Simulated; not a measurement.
The parent structure is BaZrO₃ in the cubic perovskite structure (space group Pm-3m, No. 221; a = 4.2272 Å). Axes: x, y, z lie along the cube axes.

Structures relaxed with Kohn–Sham DFT with the PBE functional, run with PAW and 420 eV plane waves, spin-orbit coupling left out.

Base:

Simulated powder pattern, Mo Kα, λ = 0.71073 Å (kinematic, ideal powder, no thermal factors, no anomalous dispersion; the 10 strongest lines at most, above 2 %, up to 2θ = 40°):

```tsv
2θ (°)	I/Imax (%)	hkl
13.66	100	(110)
16.75	7.2	(111)
19.36	34	(200)
23.77	46	(211)
27.51	24	(220)
30.83	22	(310)
32.38	2.3	(311)
33.86	8.0	(222)
36.67	25	(321)
39.30	3.6	(400)
```

The change: biaxial strain +0.60 %, plane normal [001], relaxed out of plane (Cartesian); in-plane vectors clamped, the third vector and the atoms free.

**Question.** Where do the lines fall after the change?

**Answer.** 
Simulated powder pattern, Mo Kα, λ = 0.71073 Å (kinematic, ideal powder, no thermal factors, no anomalous dispersion; the 10 strongest lines at most, above 2 %, up to 2θ = 40°):

```json
[
 {"2θ (°)": "13.57", "I/Imax (%)": "51", "hkl": "(110)"},
 {"2θ (°)": "13.64", "I/Imax (%)": "100", "hkl": "(101)"},
 {"2θ (°)": "19.24", "I/Imax (%)": "35", "hkl": "(200)"},
 {"2θ (°)": "19.42", "I/Imax (%)": "17", "hkl": "(002)"},
 {"2θ (°)": "23.66", "I/Imax (%)": "47", "hkl": "(211)"},
 {"2θ (°)": "23.77", "I/Imax (%)": "23", "hkl": "(112)"},
 {"2θ (°)": "27.47", "I/Imax (%)": "24", "hkl": "(202)"},
 {"2θ (°)": "36.47", "I/Imax (%)": "13", "hkl": "(321)"},
 {"2θ (°)": "36.54", "I/Imax (%)": "13", "hkl": "(312)"},
 {"2θ (°)": "36.66", "I/Imax (%)": "13", "hkl": "(213)"}
]
```

The indices refer to the base's conventional cell; one index is shown for lines that coincide. The space group is now P4/mmm (No. 123).

Stability against distortions was not tested.
